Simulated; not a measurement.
**LiGaO₂ (model structure, started from the alpha NaFeO2 type, R-3m, No. 166, 4 atoms in the cell): properties by level of theory**

```json
[
 {"level (code)": "PBE", "equilibrium lattice constant a (Å)": "(withheld)", "lattice parameter c (Å)": "(withheld)"},
 {"level (code)": "PBEsol", "equilibrium lattice constant a (Å)": "2.913", "lattice parameter c (Å)": "14.432"},
 {"level (code)": "PBE-D3(BJ)", "equilibrium lattice constant a (Å)": "(withheld)", "lattice parameter c (Å)": "(withheld)"}
]
```

**Question.** Complete the blanks.

**Answer.** 
- PBE, equilibrium lattice constant a (Å): 2.947
- PBE, lattice parameter c (Å): 14.622
- PBE-D3(BJ), equilibrium lattice constant a (Å): 2.921
- PBE-D3(BJ), lattice parameter c (Å): 14.377

The program's density-functional and Hartree–Fock values are scalar-relativistic unless marked +SOC, with PAW data made under PBE.

A model structure was made by putting elements into a prototype or built by hand; it is no filed structure, need not be a known phase, and can be a saddle point held by its symmetry.
